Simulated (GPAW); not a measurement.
## Short convergence ladders for Ga (Cm, 4 atoms in the cell)

```
Ga
1.0
    2.24870    -3.81085     0.00000
    2.24870     3.81085     0.00000
    0.00000     0.00000     4.50735
Ga
4
Direct
  0.15490   0.84510   0.93009
  0.34510   0.65490   0.41900
  0.65490   0.34510   0.58100
  0.84510   0.15490   0.08100
```

Base method: PBEsol, GPAW PAW datasets PBEsol (made by gpaw-setup) (plane waves; GPAW).

Base settings: mode = pw; ecut = 600 eV; xc = PBEsol; kpts = 4 4 4; mesh shift (steps) = 0 0 0; occupations.name = methfessel-paxton; occupations.width = 0.1 eV; occupations.order = 0; nbands = -12; convergence.density = 1e-05 e/electron.

The count of work is k-points × plane waves × bands × iterations; it is no time. 

**Shifted k-point meshes**

In this ladder: kpts_shift = 0.5 0.5 0.5.

Only quantities that move along the ladder and can be compared are tabulated.

| kpts | free energy less the last step's (meV/atom) | pressure (GPa) | largest difference of a force vector from the last step's (eV/Å) | count of work / last |
|---|---|---|---|---|
| 2 2 1 | -590.83 | -6.10 | 0.532 | 0.014 |
| 3 3 2 | -27.20 | 0.18 | 0.426 | 0.031 |
| 4 4 3 | -2.03 | -0.02 | 0.141 | 0.094 |
| 5 5 4 | 0.07 | -0.16 | 0.074 | 0.18 |
| 9 9 8 | 0.00 | 0.19 | 0.000 | 1.0 |

Coarsest kpts that holds the pressure within 1 GPa of the last step, with all finer ones: 3 3 2, at 0.031 of the last step's count of work; the step before is off by 6.3 GPa.

Coarsest kpts that holds the free energy within 1 meV/atom of the last step, with all finer ones: 5 5 4, at 0.18 of the last step's count of work; the step before is off by 2.0 meV/atom.

Coarsest kpts that holds the forces within 0.02 eV/Å: not settled: the last two steps still differ by 0.074 eV/Å, over half the tolerance, so the ladder does not show it.

**The k-point mesh at a smearing width of 0.3 eV**

In this ladder: occupations.width = 0.3 eV.

Only quantities that move along the ladder and can be compared are tabulated.

```tsv
kpts	free energy less the last step's (meV/atom)	pressure (GPa)	largest difference of a force vector from the last step's (eV/Å)	count of work / last
3 3 3	-7.56	0.66	0.145	0.028
5 5 4	-21.87	0.03	0.057	0.098
6 6 6	1.31	0.20	0.031	0.16
9 9 8	1.85	0.21	0.017	0.52
11 11 10	0.00	0.22	0.000	1.0
```

Coarsest kpts that holds the free energy within 5 meV/atom of the last step, with all finer ones: 6 6 6, at 0.16 of the last step's count of work; the step before is off by 22 meV/atom.

Coarsest kpts that holds the pressure within 0.05 GPa of the last step, with all finer ones: 6 6 6, at 0.16 of the last step's count of work; the step before is off by 0.19 GPa.

Coarsest kpts that holds the forces within 0.02 eV/Å: not settled: the last two steps still differ by 0.017 eV/Å, over half the tolerance, so the ladder does not show it.

**The setting conv density**

Moved along: convergence.energy, convergence.eigenstates.

The mesh stays at the base's, so the ladder's end is converged at best in this setting alone.

Only quantities that move along the ladder and can be compared are tabulated.

| convergence.density | largest difference of a force vector from the last step's (eV/Å) |
|---|---|
| 0.01 e/electron | 0.288 |
| 0.001 e/electron | 0.009 |
| 0.0001 e/electron | 0.001 |
| 1e-05 e/electron | 0.000 |
| 1e-07 e/electron | 0.000 |

Coarsest convergence.density that holds the forces within 0.02 eV/Å of the last step, with all finer ones: 0.001 e/electron; the step before is off by 0.29 eV/Å.

On the base run: the starting cell has typed, rounded lattice constants, without a prior relaxation at this level. Its lattice was rescaled by up to half a per cent. One atom was moved a little off its site on purpose. Without a gap this mesh is coarse (it stands for a supercell whose shortest vector is 18 Å).
